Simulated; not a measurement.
Phonon-limited resistivity of MoRu (P-6m2) against temperature in μΩ·cm, PBEsol, DFPT electron-phonon coupling, linearised Boltzmann equation run with an electronic-structure code, harmonic crystal at a fixed cell. x, y and z are the axes of this cell:
```yaml
crystal:
  lattice:
    - [2.74024, 0.00000, 0.00000]
    - [-1.37012, 2.37312, 0.00000]
    - [0.00000, 0.00000, 4.40039]
  atoms:
    - { symbol: Mo, position: [0.66667, 0.33333, 0.00000] }
    - { symbol: Ru, position: [0.33333, 0.66667, 0.50000] }
```

```
T      ρ (x, y)  ρ (z)
-----  --------  -----
200 K       9.7   10.7
250 K      12.6   14.0
273 K      14.0      ?
300 K      15.5      ?
350 K      18.4     20
400 K        21     23
500 K        27     30
600 K        32     36
800 K        43     48
```

### Question
What belongs in the gaps?

### Answer

- 273 K, ρ (z): 15.5
- 300 K, ρ (z): 17.2

A metal at this level (no band gap). Only scattering by harmonic phonons is included (no impurities, grain boundaries, electron-electron scattering or thermal expansion). Spin-orbit coupling is left out. Halving the electron mesh (36x36x20) moves the resistivity by up to 15 %. Smearing 0.20 eV; phonons on a 6x6x3 q mesh, which this run doesn't test and which matters most at low temperature.

Computed structure with no diffraction record at hand here (it may be known, metastable or hypothetical): MoRu (P-6m2).
